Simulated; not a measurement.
Consider AlAs in the zinc blende structure (space group F-43m, No. 216; a = 5.7281 Å). Axes: x, y, z lie along the cube axes.

(Cell as relaxed with PBE.)

Levels (PAW, earlier PAW set): PBE (420 eV, no SOC); PBEsol (420 eV, no spin-orbit coupling).

Each level relaxes its own structure.

```csv
base,PBE,PBEsol
volume per atom,23.49 Å³,22.84 Å³
lattice parameter a,5.728 Å,5.674 Å
band gap,1.50 eV,1.34 eV
```

It is then changed as follows: uniaxial stress, 2 GPa compression along x; all other stress components relax to zero.

```csv
quantity,PBE,PBEsol
electron mass,"0.96 mₑ along k, 0.26 mₑ across (at X)","0.86 mₑ along k, 0.25 mₑ across (at X)"
"strain response (xx, yy, zz)","(−2.94, +0.98, +0.98) %","(−3.02, +1.06, +1.06) %"
band gap,1.25 eV,1.08 eV
```

PBE's band gap lies 0.17 eV above PBEsol's. Neither level is exact; PBEsol is the comparison here, not a measurement.

Effective masses come from finite differences of ±0.01 Å⁻¹. Along k means along the line from Γ to the band edge. Semilocal Kohn–Sham gaps tend to fall short of experiment. Beyond what the load breaks, stability against distortions was not tested.
